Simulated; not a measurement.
# Response to strain in MoS2

Take MoS₂ (space group P6_3/mmc, No. 194; a = 3.149 Å, c = 12.089 Å; layered, stacked along the Cartesian z axis) as the base. Axes: x lies along a and z along c of the hexagonal cell.

Strains are applied to the cell and any free atomic positions relax.

The values are results of PBE-D3(BJ)/PAW, no spin-orbit coupling, not measurements.

Notes on the quantities. pressure: mean of the normal stresses, compression positive; energy relative to the base: free energy F.

```tsv
case	pressure	largest internal atomic displacement	energy relative to the base
base	0.00 GPa	–	0 meV/atom
tensor shear ε_xz = +1.67 %	0.07 GPa	0.053 Å	+1.2 meV/atom
tensor shear ε_xz = +0.67 %	0.01 GPa	0.019 Å	+0.2 meV/atom
tensor shear ε_xz = +1.00 %	0.02 GPa	0.030 Å	+0.4 meV/atom
tensor shear ε_xz = +1.33 %	0.04 GPa	0.041 Å	+0.8 meV/atom
tensor shear ε_xz = +2.00 %	___	___	___
tensor shear ε_xz = +0.33 %	0.00 GPa	–	0.0 meV/atom
```

**Question.** Complete the table.

**Answer.** 
- tensor shear ε_xz = +2.00 %, pressure: 0.11 GPa
- tensor shear ε_xz = +2.00 %, largest internal atomic displacement: 0.063 Å
- tensor shear ε_xz = +2.00 %, energy relative to the base: +1.7 meV/atom

Whether these cells are dynamically stable was not tested.
